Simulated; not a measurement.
A computed series for LiNbO3: response to strain

Consider LiNbO$_{3}$ (space group R3c, No. 161; a = 5.135 Å, c = 13.824 Å (hexagonal axes)).

Strains are applied to the cell and any free atomic positions relax.

Calculations: DFT with PBEsol, PAW potentials and a 420 eV plane-wave cutoff, scalar-relativistic without spin-orbit coupling.

Notes on the quantities. band gap: an upper bound: an edge found on the path is not a true extremum; the base alone; pressure: mean of the normal stresses, compression positive.

| case | band gap | volume per atom | pressure |
|---|---|---|---|
| base | 3.51 eV | 10.52 Å³ | 0.0 kbar |
| isotropic strain +0.75 % | 3.47 eV | 10.76 Å³ | -24.1 kbar |
| isotropic strain +1.50 % | 3.44 eV | 11.00 Å³ | -44.7 kbar |
| isotropic strain +3.00 % | 3.41 eV | 11.50 Å³ | -75.1 kbar |

No phonon test of stability was made.
